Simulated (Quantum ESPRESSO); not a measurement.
Convergence series on SrMg₆Cd (Amm2, 8 atoms in the cell)

```yaml
crystal:
  lattice:
    - [5.24693, 0.00000, 0.00000]
    - [0.00000, 3.34142, 5.93863]
    - [0.00000, -3.34142, 5.93863]
  atoms:
    - { symbol: Sr, position: [0.50000, 0.16873, 0.16873] }
    - { symbol: Mg, position: [0.50000, 0.66262, 0.17522] }
    - { symbol: Mg, position: [0.50000, 0.17522, 0.66262] }
    - { symbol: Mg, position: [0.00000, 0.81577, 0.34291] }
    - { symbol: Mg, position: [0.00000, 0.34291, 0.81577] }
    - { symbol: Mg, position: [0.00000, 0.34189, 0.34189] }
    - { symbol: Mg, position: [0.00000, 0.83225, 0.83225] }
    - { symbol: Cd, position: [0.50000, 0.66061, 0.66061] }
```

Method: PBEsol, SSSP 1.1.2 efficiency (PBE) pseudopotentials (plane waves; Quantum ESPRESSO).

The starting cell comes from a database of computed structures (which also holds hypothetical and non-ambient phases and stackings), without a prior relaxation at this level.

Held fixed: occupations = smearing; smearing = fermi-dirac; degauss = 0.0073499 Ry; input_dft = pbesol; K_POINTS = automatic 4 3 3 1 1 1; conv_thr = 1e-09 Ry; mixing_beta = 0.3. Moved along with it: ecutrho.

ΔF is the free energy per atom less that of the last row (90 Ry).

```json
[
 {"ecutwfc": "18 Ry", "ΔF (meV/atom)": "5146.8", "pressure (GPa)": "-127.19", "largest force (eV/Å)": "0.118", "plane waves": "1828", "iterations": "12"},
 {"ecutwfc": "22 Ry", "ΔF (meV/atom)": "1313.5", "pressure (GPa)": "-42.77", "largest force (eV/Å)": "0.073", "plane waves": "2462", "iterations": "12"},
 {"ecutwfc": "27 Ry", "ΔF (meV/atom)": "208.1", "pressure (GPa)": "-10.18", "largest force (eV/Å)": "0.073", "plane waves": "3347", "iterations": "12"},
 {"ecutwfc": "31 Ry", "ΔF (meV/atom)": "42.3", "pressure (GPa)": "-3.16", "largest force (eV/Å)": "0.072", "plane waves": "4110", "iterations": "12"},
 {"ecutwfc": "36 Ry", "ΔF (meV/atom)": "14.0", "pressure (GPa)": "-1.20", "largest force (eV/Å)": "0.072", "plane waves": "5141", "iterations": "12"},
 {"ecutwfc": "40 Ry", "ΔF (meV/atom)": "13.2", "pressure (GPa)": "-1.15", "largest force (eV/Å)": "0.072", "plane waves": "6028", "iterations": "12"},
 {"ecutwfc": "45 Ry", "ΔF (meV/atom)": "9.7", "pressure (GPa)": "-1.29", "largest force (eV/Å)": "0.072", "plane waves": "7169", "iterations": "12"},
 {"ecutwfc": "52 Ry", "ΔF (meV/atom)": "3.4", "pressure (GPa)": "-1.24", "largest force (eV/Å)": "0.072", "plane waves": "8938", "iterations": "12"},
 {"ecutwfc": "58 Ry", "ΔF (meV/atom)": "1.33", "pressure (GPa)": "-1.14", "largest force (eV/Å)": "0.072", "plane waves": "10493", "iterations": "12"},
 {"ecutwfc": "68 Ry", "ΔF (meV/atom)": "1.02", "pressure (GPa)": "-1.11", "largest force (eV/Å)": "0.072", "plane waves": "13350", "iterations": "12"},
 {"ecutwfc": "79 Ry", "ΔF (meV/atom)": "0.41", "pressure (GPa)": "-1.12", "largest force (eV/Å)": "0.071", "plane waves": "16678", "iterations": "12"},
 {"ecutwfc": "90 Ry", "ΔF (meV/atom)": "0.00", "pressure (GPa)": "-1.11", "largest force (eV/Å)": "0.072", "plane waves": "20294", "iterations": "13"}
]
```

Energy within 0.5 meV/atom of the last row: from ecutwfc = 79 Ry on; the one before it is off by 1.0 meV/atom. Only the last setting checks this, so the series should go further.
